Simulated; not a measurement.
**A computed series for TiO2: response to strain**

The reference is TiO$_{2}$ in the rutile structure (space group P4_2/mnm, No. 136; a = 4.643 Å, c = 2.964 Å).

Strains are applied to the cell, and the atoms relax only within the rutile symmetry (P4_2/mnm), which leaves the oxygen position free.

Level of theory: PBE, PAW, 420 eV (no spin-orbit coupling).

Notes on the quantities. energy relative to the base: free energy F.

```csv
variant,energy relative to the base,electron mass,largest internal atomic displacement,band gap
base,0 meV/atom,"0.58 mₑ along c, 1.2 mₑ across (at Γ)",–,1.86 eV
isotropic strain +0.60 %,+2.2 meV/atom,"0.59 mₑ along c, 1.2 mₑ across (at Γ)",below 0.01 Å,1.85 eV
isotropic strain +1.20 %,+8.8 meV/atom,"0.60 mₑ along c, 1.2 mₑ across (at Γ)",0.011 Å,1.84 eV
isotropic strain +1.80 %,+19 meV/atom,"0.62 mₑ along c, 1.2 mₑ across (at Γ)",0.017 Å,1.83 eV
isotropic strain +3.00 %,+51 meV/atom,"0.65 mₑ along c, 1.2 mₑ across (at Γ)",0.030 Å,1.81 eV
```

Masses are band curvatures over ±0.01 Å⁻¹ around the edge. No phonon test of stability was made. Rutile TiO$_{2}$ has a soft polar mode that expansion softens further, so the stretched cells may be unstable to a polar distortion that the symmetry excludes here. All final runs are without spin polarisation.
